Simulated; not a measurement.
Start from RbCl in the rock salt structure (space group Fm-3m, No. 225; a = 6.698 Å). Axes: x, y, z lie along the cube axes.

Calculations: PBE, without spin-orbit coupling.

For the base:

```
Property                Value
-------------  --------------
Band gap              4.84 eV
Electron mass  0.44 mₑ (at Γ)
Gap character     direct at Γ
```

Perturbation: biaxial strain −2.12 %, plane normal [111], relaxed out of plane (Cartesian); in-plane vectors clamped, the third vector and the atoms free.

Problem. How does this affect the band gap?

Solution. The band gap grows by 0.038 eV, from 4.84 eV to 4.87 eV.

Problem. Predict the new out-of-plane strain.

Solution. The out-of-plane strain amounts to +2.14 %.

Problem. What happens to the electron mass?

Solution. The electron mass goes from 0.44 mₑ (at Γ) to 0.43 mₑ (at Γ).

Problem. Estimate the effect on the gap character.

Solution. The gap character stays direct at Γ.

Effective masses come from finite differences of ±0.01 Å⁻¹. No phonon test of stability was made. Labels are those of the standard path for the cell's own space group.
